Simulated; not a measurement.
Start of a relaxation of (GaP)4/(InP)5 zinc blende (111) superlattice on GaP:

```yaml
crystal:
  lattice:
    - [3.89351, 0.00000, 0.00000]
    - [-1.94675, 3.37188, 0.00000]
    - [0.00000, 0.00000, 30.81601]
  atoms:
    - { symbol: Ga, position: [0.00000, 0.00000, 0.00000] }
    - { symbol: P, position: [0.00000, 0.00000, 0.07737] }
    - { symbol: Ga, position: [0.33333, 0.66667, 0.10315] }
    - { symbol: P, position: [0.33333, 0.66667, 0.18052] }
    - { symbol: Ga, position: [0.66667, 0.33333, 0.20631] }
    - { symbol: P, position: [0.66667, 0.33333, 0.28367] }
    - { symbol: Ga, position: [0.00000, 0.00000, 0.30946] }
    - { symbol: P, position: [0.00000, 0.00000, 0.38683] }
    - { symbol: In, position: [0.33333, 0.66667, 0.41620] }
    - { symbol: P, position: [0.33333, 0.66667, 0.50431] }
    - { symbol: In, position: [0.66667, 0.33333, 0.53367] }
    - { symbol: P, position: [0.66667, 0.33333, 0.62178] }
    - { symbol: In, position: [0.00000, 0.00000, 0.65115] }
    - { symbol: P, position: [0.00000, 0.00000, 0.73926] }
    - { symbol: In, position: [0.33333, 0.66667, 0.76863] }
    - { symbol: P, position: [0.33333, 0.66667, 0.85673] }
    - { symbol: In, position: [0.66667, 0.33333, 0.88610] }
    - { symbol: P, position: [0.66667, 0.33333, 0.97421] }
```

Level of theory: PBE (plane waves to 420 eV, PAW). Spin–orbit coupling is left out. Its k-point mesh 9×9×1, Fermi–Dirac width 0.01 eV.

Held fixed: cell quantities a, b, angles; free forces relaxed under 0.02 eV/Å.

**Question.** What does it relax into, and how much energy is released?

**Answer.** The energy falls by 0.577 eV, and the end has space group P3m1, which the start had and the run cannot lower.

```yaml
crystal:
  lattice:
    - [3.89351, 0.00000, 0.00000]
    - [-1.94675, 3.37188, 0.00000]
    - [0.00000, 0.00000, 30.72950]
  atoms:
    - { symbol: Ga, position: [0.00000, 0.00000, 0.99853] }
    - { symbol: P, position: [0.00000, 0.00000, 0.07607] }
    - { symbol: Ga, position: [0.33333, 0.66667, 0.10199] }
    - { symbol: P, position: [0.33333, 0.66667, 0.17950] }
    - { symbol: Ga, position: [0.66667, 0.33333, 0.20543] }
    - { symbol: P, position: [0.66667, 0.33333, 0.28295] }
    - { symbol: Ga, position: [0.00000, 0.00000, 0.30877] }
    - { symbol: P, position: [0.00000, 0.00000, 0.38582] }
    - { symbol: In, position: [0.33333, 0.66667, 0.42004] }
    - { symbol: P, position: [0.33333, 0.66667, 0.50285] }
    - { symbol: In, position: [0.66667, 0.33333, 0.53727] }
    - { symbol: P, position: [0.66667, 0.33333, 0.62011] }
    - { symbol: In, position: [0.00000, 0.00000, 0.65454] }
    - { symbol: P, position: [0.00000, 0.00000, 0.73739] }
    - { symbol: In, position: [0.33333, 0.66667, 0.77181] }
    - { symbol: P, position: [0.33333, 0.66667, 0.85465] }
    - { symbol: In, position: [0.66667, 0.33333, 0.88909] }
    - { symbol: P, position: [0.66667, 0.33333, 0.97256] }
```
